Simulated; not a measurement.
Reference: CdS (P6_3mc), r2SCAN with spin-orbit coupling, rigid bands (plane waves, PAW); axes and stresses refer to this cell.

```yaml
crystal:
  lattice:
    - [4.12381, 0.00000, 0.00000]
    - [-2.06191, 3.57133, 0.00000]
    - [0.00000, 0.00000, 6.71000]
  atoms:
    - { symbol: Cd, position: [0.33333, 0.66667, 0.99925] }
    - { symbol: Cd, position: [0.66667, 0.33333, 0.49925] }
    - { symbol: S, position: [0.33333, 0.66667, 0.37575] }
    - { symbol: S, position: [0.66667, 0.33333, 0.87575] }
```

The Seebeck coefficient, p-type 1e19 cm⁻³ comes out as 382 μV/K, the hole conductivity mass is 1.26 mₑ and the hole mass along z is 1.51 mₑ.

```
Change                                                            Seebeck coefficient, p-type 1e19 cm⁻³  hole conductivity mass  hole mass along z
----------------------------------------------------------------  -------------------------------------  ----------------------  -----------------
biaxial stress in the c plane of -0.8 GPa (compression positive)                                    ___                 1.29 mₑ            1.21 mₑ
biaxial stress in the c plane of -3.2 GPa (compression positive)                               314 μV/K                 0.89 mₑ            0.46 mₑ
biaxial stress in the c plane of 1.6 GPa (compression positive)                                     ___                 1.16 mₑ            1.63 mₑ
hydrostatic pressure of -2.4 GPa (compression positive)                                        390 μV/K                 1.35 mₑ                ___
hydrostatic pressure of 0.8 GPa (compression positive)                                         379 μV/K                     ___            1.49 mₑ
uniaxial stress along c of -0.8 GPa (compression positive)                                     371 μV/K                 1.21 mₑ            1.64 mₑ
```

Question: What belongs in the gaps?

Answer: 
- biaxial stress in the c plane of -0.8 GPa (compression positive), Seebeck coefficient, p-type 1e19 cm⁻³: 392 μV/K
- biaxial stress in the c plane of 1.6 GPa (compression positive), Seebeck coefficient, p-type 1e19 cm⁻³: 365 μV/K
- hydrostatic pressure of -2.4 GPa (compression positive), hole mass along z: 1.57 mₑ
- hydrostatic pressure of 0.8 GPa (compression positive), hole conductivity mass: 1.23 mₑ

Masses are for dilute carriers at 300 K, harmonic means over directions unless an axis is named. Seebeck coefficients are for the stated density at 300 K, with one relaxation time for all states and whether or not that doping can be reached. Stresses and pressures are the targets of the relaxation.  The structure type is held under load, also where the real crystal would transform.
